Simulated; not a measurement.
## Pressure series in IrGe4

Base system: IrGe$_{4}$ (space group P3_121, No. 152; a = 6.199 Å, c = 7.791 Å; a cell from a computed database, its experimental status unchecked).

Cell and atoms are relaxed at each pressure.

Computed with PBEsol/PAW, spin-orbit coupling left out.

Notes on the quantities. enthalpy: H = E + PV relative to the base's energy.

```tsv
case	enthalpy	density
base	–	9.27 g/cm³
pressure −2 GPa	-0.22 eV/atom	[?]
pressure −1 GPa	-0.11 eV/atom	9.20 g/cm³
pressure 0.3 GPa	+0.03 eV/atom	[?]
pressure 0.7 GPa	+0.08 eV/atom	9.33 g/cm³
pressure 1.5 GPa	+0.16 eV/atom	9.38 g/cm³
pressure 3 GPa	+0.32 eV/atom	9.49 g/cm³
pressure 5 GPa	+0.53 eV/atom	9.62 g/cm³
pressure 7.5 GPa	+0.79 eV/atom	9.78 g/cm³
pressure 10 GPa	+1.04 eV/atom	9.93 g/cm³
```

**Question.** Some entries are withheld; estimate them.

**Answer.** 
- pressure −2 GPa, density: 9.12 g/cm³
- pressure 0.3 GPa, density: 9.30 g/cm³

Load acts through the strain it causes; cell and atoms are relaxed under it. Stability against distortions was not tested. No other phases were tried under pressure. All final runs are without spin polarisation. An odd electron count without spin: IrGe4.
